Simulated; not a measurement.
hcp Ru: the defect Ru vacancy + Sn on the Ru site (V_Ru+Sn_Ru)

Calculation: PBE, PAW (plane waves to 420 eV). Set-up: 48-site cell; 4×4×4 shifted k-points; start: the Ru site; Ru 2.66 Å away; no spin–orbit coupling; finite-size errors of tenths of an eV; the relaxation kept the symmetry of the starting site; relaxed from one start, so a lower configuration may exist; flagged in the runs: a host that isn't quite at rest in this cell.

Neighbours after relaxation, in Å: of the emptied site: Sn 2.48; of the Sn atom: Ru 2.67, Ru 2.67, Ru 2.70, Ru 2.70, Ru 2.79, Ru 2.79, Ru 2.79, Ru 2.84 (the shell may go on).

Formation energies E_f are those of the neutral cell. Chemical conditions: host crystal and elements as references (Δμ(Ru) = 0.00 eV, Δμ(Sn) = 0.00 eV; Sn taken from its element, since no compound that bounds it was computed at this level; only phases computed here count, gases as isolated molecules at 0 K). Reference phases: Ru: hcp Ru, Sn: beta tin.

The name describes the start; the neighbours show where the atoms ended.

```tsv
charge	moment (μB)	largest move off a lattice site (Å)	E_f, host crystal and elements as references (eV)
0	not spin-polarised	0.18	2.89
```

Flagged in the runs: a host that isn't quite at rest in this cell.

All states together cost about 40 core-minutes (a rough figure).
